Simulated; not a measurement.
Levels about the gap of amorphous B$_{36}$O$_{54}$ (90 atoms in a cell of 1170 Å³, 1.78 g/cm³; zone centre alone, so wide bands show as single levels with stretches between that a denser mesh fills), at the geometry that PBE-D3(BJ) relaxed, where it gives 0.0 GPa on a denser mesh. The participation number counts the atoms over which a state spreads; weights are charges in smoothed Voronoi cells. The levels come from a single point, so bond lengths are those of that geometry. Method of the levels: PBE-D3(BJ), scalar-relativistic without spin-orbit coupling. Sampling: the zone centre alone; Fermi-Dirac width 0.02 eV; no spin polarisation. At PBE the levels at the filled edge of the gap are localised (band-tail or defect states), and the nearest spread-out levels lie 6.2 eV apart at the zone centre.

The cell was made by melting and quenching with the CHGNet potential and then relaxed with DFT. O atoms were pushed apart under 1.9 Å during the dynamics, to hinder bonds among them. The hot cell started wider than the set density and was brought back towards it in steps. It is the lowest in DFT energy of 2 quenches. It is a model cell: composition and starting density were chosen by hand, and all elements were melted together. The geometry includes D3(BJ) dispersion. Its density started from a set value of 2.13 and ended at 1.78 g/cm³. The simulated quench (nominally 540 K/ps over its main leg) is rapid and tends to freeze in more defects than a deposited or slowly cooled glass has. A cell of this size samples the disorder only roughly. The volume was free in the relaxation, at fixed shape.

```
E - E(highest filled), eV  filling  participation number       largest on  weight O  weight B
-------------------------  -------  --------------------  ---------------  --------  --------
-0.49                       filled                  28.5  O, 2 neighbours      0.93      0.07
-0.41                       filled                  20.1  O, 2 neighbours      0.94      0.06
-0.36                       filled                  10.3  O, 2 neighbours      0.94      0.06
-0.34                       filled                  15.1  O, 2 neighbours      0.93      0.07
-0.30                       filled                  16.3  O, 2 neighbours      0.94      0.06
-0.19                       filled                  13.2  O, 2 neighbours      0.93      0.07
0.00                        filled                   7.5  O, 2 neighbours      0.94      0.06
5.74                         empty                  76.4  B, 3 neighbours      0.65      0.35
5.85                         empty                  24.3  B, 3 neighbours      0.32      0.68
5.94                         empty                  28.8  B, 3 neighbours      0.32      0.68
6.06                         empty                  15.6  B, 3 neighbours      0.36      0.64
6.19                         empty                  22.4  B, 3 neighbours      0.34      0.66
6.21                         empty                  10.2  B, 3 neighbours      0.33      0.67
6.26                         empty                  22.5  B, 3 neighbours      0.34      0.66
```

Most localised among these is the filled level at +0.00 eV, on a O atom, which has 2 neighbours (B 1.37 Å, B 1.37 Å).
